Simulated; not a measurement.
Defect: N vacancy in BN (P6_3mc), charge state +1. Level of theory: PBE, PAW (plane waves to 420 eV).

128-site cell at the relaxed PBE lattice, the Γ point alone, smearing 0.01 eV, spin-restricted, no finite-size correction. No zero-point or tunnelling terms. The host's phase is taken as given; its stability against other phases was not computed. The charge state is imposed; whether it is stable for some Fermi level was not computed. Forms of the defect that were not tried may lie lower.

Barriers: single points on a 2×2×2 k-point mesh shifted by half a step along c at the bands' geometries (they differ from the bands' own by up to 0.09 eV, and are uncertain by about as much).

A. one N atom jumps into the vacancy from a nearby N site; the atom moves 2.55 Å along (0.33, 0.66, -0.49) of the unit cell; the moving atom starts with neighbours B at 1.52, 2 B at 1.57, B at 1.61 Å and ends with B at 1.54, B at 1.57, 2 B at 1.58 Å; saddle order first order.
B. one N atom jumps into the vacancy from a nearby N site; the atom moves 2.52 Å along (0.00, -0.98, 0.00) of the unit cell; the moving atom starts with neighbours B at 1.53, B at 1.57, B at 1.59, B at 1.60 Å and ends with B at 1.53, B at 1.57, B at 1.59, B at 1.60 Å; saddle order inconclusive.

Question: Order them by forward barrier (lowest first) at the level PBE, PAW.

Answer: B (6.60 eV), A (7.01 eV)
